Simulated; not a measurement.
## V2O3: response to strain

The reference is V2O3 in the corundum structure (space group R-3c, No. 167; ferromagnetic).

```
V2O3
1.0
    2.38725     1.37828     4.74293
   -2.38725     1.37828     4.74293
    0.00000    -2.75656     4.74293
V O
4 6
Cartesian
  0.00000   0.00000   9.39482
  0.00000   0.00000  11.94838
  0.00000   0.00000   4.83398
  0.00000   0.00000   2.28042
  0.83219  -1.37828   5.92867
 -0.83219   1.37828   8.30014
  1.60972   0.03156   8.30014
 -1.60972  -0.03156   5.92867
  0.77753   1.40984   5.92867
 -0.77753  -1.40984   8.30014
```

Cartesian axes are those of the cell as printed.

Strains are applied to the cell and any free atomic positions relax.

Method: Kohn–Sham DFT with the PBEsol functional, run with PAW and 420 eV plane waves, no SOC.

Candidates:
(a) uniaxial strain ε_xx = +1.17 %
(b) strain tensor (xx, yy, zz, yz, xz, xy) = (−1.30, +0.56, −1.33, +0.34, +0.34, −0.18) %
(c) isotropic strain −0.76 %

Notes on the quantities. energy relative to the base: free energy F.

Task: Order them by energy relative to the base, lowest first.

Result: (a) uniaxial strain ε_xx = +1.17 % (+1.4 meV/atom), (c) isotropic strain −0.76 % (+4.0 meV/atom), (b) strain tensor (xx, yy, zz, yz, xz, xy) = (−1.30, +0.56, −1.33, +0.34, +0.34, −0.18) % (+5.6 meV/atom)

The magnetic state is the one reached from the starting moments; the real material's order can differ, and small cells can't hold many antiferromagnetic ones. Without a gap, meshes like the base's 12×12×12 leave anisotropic stresses uncertain by several tenths of a GPa, and small strain energies with them. Whether these cells are dynamically stable was not tested. No Hubbard U is applied, and correlation can decide whether such a compound is a metal. The base started in P-1 and relaxed to R-3c at this level.
